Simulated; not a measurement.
PbO2: pressure series

Take PbO₂ (space group Pbcn, No. 60; a = 5.064 Å, b = 5.935 Å, c = 5.480 Å) as the base.

Cell and atoms are relaxed at each pressure.

Calculations: PBEsol, PAW, 420 eV (spin-orbit coupling left out).

Notes on the quantities. enthalpy: H = E + PV relative to the base's energy.

```tsv
case	shortest interatomic distance	enthalpy
base	214.4 pm	–
pressure −2 GPa	215.8 pm	-0.17 eV/atom
pressure −1 GPa	215.1 pm	-0.09 eV/atom
pressure 0.3 GPa	214.3 pm	+0.03 eV/atom
pressure 0.7 GPa	214.0 pm	+0.06 eV/atom
pressure 1.5 GPa	213.5 pm	+0.13 eV/atom
pressure 3 GPa	212.7 pm	+0.25 eV/atom
pressure 5 GPa	211.7 pm	+0.42 eV/atom
pressure 7.5 GPa	210.8 pm	+0.62 eV/atom
```

Load acts through the strain it causes; cell and atoms are relaxed under it. No phonon test of stability was made. Competing high-pressure phases were not computed. The final runs are not spin-polarised.
